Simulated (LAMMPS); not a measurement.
Surface tension of liquid Pt over temperature.

All values are model results, not measurements: classical MD, pair style meam, file library.meam (library.meam-Pt) (LAMMPS).

| T (K) | surface tension | excess energy |
|---|---|---|
| 2040 (partly ordered film) | 0.39 ± 0.08 N/m | -0.096 J/m² |
| 2350 | 0.62 ± 0.04 N/m | 1.0 J/m² |
| 2760 | 0.61 ± 0.04 N/m | 1.2 J/m² |

Caution: the potential MEAM library.meam-Pt is a first-neighbour MEAM set with a 4 Å cutoff, used here without a parameter file and away from the static properties it was fitted to.

At 2040 K the film is layered at its surface and a share of 0.12 of its atoms is solid-like, against 0.003 at the two higher temperatures. Its row is not that of a plain liquid, and the step from 2040 to 2350 K is no temperature trend of the liquid's surface tension.

Errors shown are sampling errors alone.
